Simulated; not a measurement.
Consider this model of silicon, Li on a Si site. The frame is taken from a snapshot of dynamics held at 350 K (mean kinetic temperature of the stretch 344 K), run with the CHGNet potential and a short-range wall. The name is that of the starting crystal, which the dynamics can distort; the cell is held at a set size, which can lie a per cent or two off the relaxed lattice, and any defect was built in by hand and is neutral. The stretch lasted under a few ps.

```xyz
64
Lattice="10.8992 0.0000 0.0000 0.0000 10.8992 0.0000 0.0000 0.0000 10.8992" Properties=species:S:1:pos:R:3 pbc="T T T"
Si     0.0483    10.8598     2.7928
Si     1.2730     4.1550     1.2906
Si    10.7737     2.6048    10.8585
Si     1.3752     1.1750     4.0721
Si     2.6645    10.8284    10.7985
Si     4.0135     3.9979     4.1325
Si     2.6023     2.6475     2.6772
Si     3.9593     1.3033     1.3681
Si     0.2047     0.0326     8.1563
Si     1.3868     4.0550     6.8821
Si     0.1426     2.6448     5.5004
Si     1.3689     1.4622     9.4697
Si     2.7754     0.0127     5.4926
Si     4.2738     4.2827     9.8375
Si     2.7941     2.9597     8.3228
Si     4.1932     1.5254     6.8863
Si    10.8025     5.4247     2.6148
Si     1.4467     9.5141     1.4560
Si     0.1456     8.2752     0.0469
Si     1.2586     6.7890     3.9400
Si     2.6405     5.5128     0.1009
Si     3.9263     9.5221     4.0575
Si     2.7067     8.0037     2.8284
Li     4.3612     6.6951     1.2135
Si     0.0051     5.5507     8.0534
Si     1.2436     9.5561     6.6315
Si    10.7133     8.1609     5.2359
Si     1.3150     6.8878     9.6085
Si     2.6394     5.5635     5.4641
Si     3.8738     9.5773     9.3878
Si     2.6541     8.1763     7.9437
Si     4.1480     6.7599     6.7501
Si     5.3678     0.0030     2.6986
Si     6.6557     4.0876     1.5169
Si     5.5094     2.6666     0.1342
Si     6.8953     1.4093     4.0493
Si     8.2540    10.8207     0.0600
Si     9.7418     3.9075     3.9951
Si     8.2817     2.6401     2.7610
Si     9.6131     1.2436     1.4935
Si     5.4489    10.8783     8.0537
Si     6.8199     4.2145     6.8630
Si     5.5697     2.7073     5.5474
Si     6.7772     1.4350     9.5499
Si     8.2528     0.1590     5.5577
Si     9.4651     3.9506     9.4594
Si     8.1208     2.7797     8.1419
Si     9.6600     1.4319     7.0051
Si     5.4908     5.3796     2.9897
Si     6.8398     9.5683     1.3442
Si     5.4391     8.3678    10.8167
Si     6.9459     6.9585     4.1506
Si     8.0784     5.3583    10.8465
Si     9.3913     9.6015     4.0370
Si     8.2330     8.2836     2.6084
Si     9.5187     6.7667     1.2711
Si     5.3997     5.4613     8.1778
Si     6.9021     9.4788     6.7401
Si     5.3549     8.1553     5.4149
Si     6.7820     6.7513     9.5640
Si     8.2070     5.2481     5.2624
Si     9.6423     9.4777     9.6130
Si     8.3153     8.1169     8.3243
Si     9.3825     6.8627     6.7275
```

All values below come from PBE, scalar-relativistic without spin-orbit coupling (plane waves to 420 eV, PAW). Sampling: a 2×2×2 Γ-centred mesh; Fermi-Dirac width 0.02 eV; collinear spin, started from a total moment of 1 μB (at the end a net moment of 0.4 μB).

Question: What static pressure (without the ions' kinetic part) does the frame have on this sampling and cutoff?

Answer: 1.44 GPa

Question: Give the DFT forces beside those of the CHGNet potential, and the mean absolute difference of the components.

Answer: 
```
atom     Fx     Fy     Fz  Fx CHGNet  Fy CHGNet  Fz CHGNet
----  -----  -----  -----  ---------  ---------  ---------
Si1   -0.53  -1.27  -0.42      -0.20      -0.71      -0.23
Si2   -0.01  -1.66  -0.19      -0.06      -0.93       0.02
Si3    0.49   0.65   0.46       0.38       0.36       0.17
Si4    0.73   1.63   0.90       0.38       1.03       0.57
Si5   -0.51   1.15   0.92      -0.22       0.62       0.50
Si6   -0.16   0.19   0.46       0.00       0.06       0.23
Si7   -0.02   0.81   0.30       0.11       0.36       0.17
Si8    0.50   0.01  -0.81       0.32       0.04      -0.38
Si9   -1.50  -0.85   0.47      -0.89      -0.44       0.22
Si10   0.21   1.25  -0.56       0.04       0.70      -0.36
Si11  -0.19  -0.25  -0.11      -0.13      -0.10      -0.05
Si12   0.84  -0.04   0.91       0.42      -0.10       0.46
Si13   0.25   0.56   0.51      -0.02       0.12       0.07
Si14  -1.11  -0.80  -0.74      -0.66      -0.37      -0.40
Si15   1.01  -0.65   0.25       0.42      -0.46       0.06
Si16  -1.43  -0.72   0.15      -0.66      -0.45       0.07
Si17   0.37   0.06   0.38       0.26       0.02       0.22
Si18   0.41  -0.05   0.18       0.13       0.01       0.00
Si19  -1.13  -0.91   0.76      -0.63      -0.58       0.31
Si20  -0.75  -0.68   1.48      -0.51      -0.40       0.86
Si21   0.03   0.46  -0.51      -0.02       0.06      -0.44
Si22   1.24  -0.19   0.15       0.82      -0.04       0.20
Si23   0.92   0.95  -1.84       0.49       0.65      -0.88
Li24   0.06   0.08   0.35      -0.01       0.08       0.38
Si25  -0.80  -0.50   1.00      -0.39      -0.29       0.53
Si26   0.33  -0.71  -0.30       0.31      -0.33       0.01
Si27   0.52  -0.01   0.94       0.32       0.03       0.58
Si28   0.99  -0.75  -1.63       0.41      -0.40      -0.86
Si29  -0.03  -1.45  -0.55       0.00      -0.74      -0.27
Si30   1.92  -0.64  -0.53       1.05      -0.30      -0.33
Si31  -0.31  -0.42   1.01      -0.11      -0.10       0.54
Si32  -0.95   0.39   0.34      -0.65       0.27       0.17
Si33   0.62  -0.19   0.53       0.23      -0.13       0.22
Si34   1.80   0.02  -0.19       1.00      -0.13      -0.15
Si35  -0.94  -0.02   0.06      -0.60       0.09      -0.01
Si36  -1.09  -0.81   0.89      -0.49      -0.44       0.60
Si37  -0.17   1.21  -0.74      -0.07       0.60      -0.40
Si38  -0.62   0.49   0.86      -0.42       0.28       0.50
Si39  -0.53   0.78  -0.94      -0.32       0.40      -0.41
Si40  -0.44   0.33  -1.32      -0.32       0.23      -0.80
Si41   0.31  -0.02   1.11       0.10       0.02       0.53
Si42   0.09  -0.69  -0.89       0.16      -0.49      -0.48
Si43  -0.16   0.84  -1.13      -0.15       0.46      -0.61
Si44   0.59  -1.44  -0.25       0.34      -0.70      -0.08
Si45  -0.26  -0.71  -0.41      -0.21      -0.49      -0.28
Si46   0.99   1.98   0.66       0.46       1.04       0.39
Si47  -0.54  -0.81  -0.10      -0.23      -0.50       0.00
Si48  -0.51  -0.13  -1.11      -0.23      -0.04      -0.71
Si49   0.08   0.52   0.30       0.09       0.25       0.13
Si50  -1.21   0.19  -0.18      -0.67       0.12      -0.01
Si51  -0.02  -0.23  -0.83       0.14      -0.05      -0.56
Si52  -0.53  -0.90  -0.71      -0.29      -0.53      -0.43
Si53   0.30  -0.51   0.81       0.20      -0.14       0.40
Si54   0.68   0.82   0.39       0.42       0.42       0.23
Si55  -0.53  -1.41   0.14      -0.31      -0.80       0.20
Si56  -0.31   0.78  -0.53      -0.18       0.39      -0.20
Si57   0.39   0.33   0.52       0.30       0.19       0.29
Si58  -0.23   0.09   0.85      -0.18       0.24       0.41
Si59   1.21   0.80  -0.20       0.69       0.46      -0.22
Si60  -0.34   1.33  -0.08      -0.14       0.65      -0.06
Si61   0.17   1.26   0.80      -0.01       0.70       0.44
Si62   0.37   1.28  -0.59       0.17       0.70      -0.37
Si63  -1.53   0.27  -0.89      -0.81       0.04      -0.50
Si64   0.97  -1.08  -0.56       0.63      -0.52      -0.24
```
(forces in eV/Å)
Mean absolute difference 0.298 eV/Å against an r.m.s. DFT component of 0.77 eV/Å.
